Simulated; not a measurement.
Starting structure for Cu on the 1x1 (111) surface of fcc Pd, one in a 2x2 cell, started at the site 'hollow Pd-Pd-Pd over Pd at depth 4.5 Å'.

```xyz
17
Lattice="5.5772 0.0000 0.0000 -2.7886 4.8300 0.0000 0.0000 0.0000 26.0000" Properties=species:S:1:pos:R:3 pbc="T T T"
Pd     0.0000     1.6100     9.5922
Pd    -1.3943     4.0250     9.5922
Pd     2.7886     1.6100     9.5922
Pd     1.3943     4.0250     9.5922
Pd     1.3943     0.8050    11.8697
Pd     0.0000     3.2200    11.8697
Pd     4.1829     0.8050    11.8697
Pd     2.7886     3.2200    11.8697
Pd     0.0000     0.0000    14.1303
Pd    -1.3943     2.4150    14.1303
Pd     2.7886     0.0000    14.1303
Pd     1.3943     2.4150    14.1303
Pd     0.0000     1.6100    16.4078
Pd    -1.3943     4.0250    16.4078
Pd     2.7886     1.6100    16.4078
Pd     1.3943     4.0250    16.4078
Cu     1.3943     0.8050    18.6878
```

The numbers are results of PBE (plane waves to 420 eV, PAW), not measurements.

Model: 17-atom slab, 6.8 Å thick at the start under the adsorbate (thin: gaps and levels are the slab's own), 6x6x1 mesh, Fermi-Dirac 0.1 eV, dipole correction, 8 atoms held, the rest relaxed; held to the start's symmetry, so lower structures may exist; no spin, no spin-orbit, no U, no dispersion correction. Held atoms (counted from 1): 1, 2, 3, 4, 5, 6, 7, 8.

Question: Which atoms move most when this structure relaxes, how far, and what energy is gained?

Answer: the energy falls by 0.42 eV. At the end it is bonded to 3 Pd. In PBE it is, or lies within 0.03 eV of, the lowest of the starts that converged. Moves over a fifth of the largest (Å, atoms counted from 1):

| atom | Δx | Δy | Δz |
|---|---|---|---|
| Cu17 | 0.00 | 0.00 | -0.41 |

Path of the relaxation:

```tsv
step	E − E_final (eV)	largest force component (eV/Å)
1	0.417	1.661
2	0.106	1.028
3	0.016	0.458
4	0.001	0.115
5	0.000	0.008
```
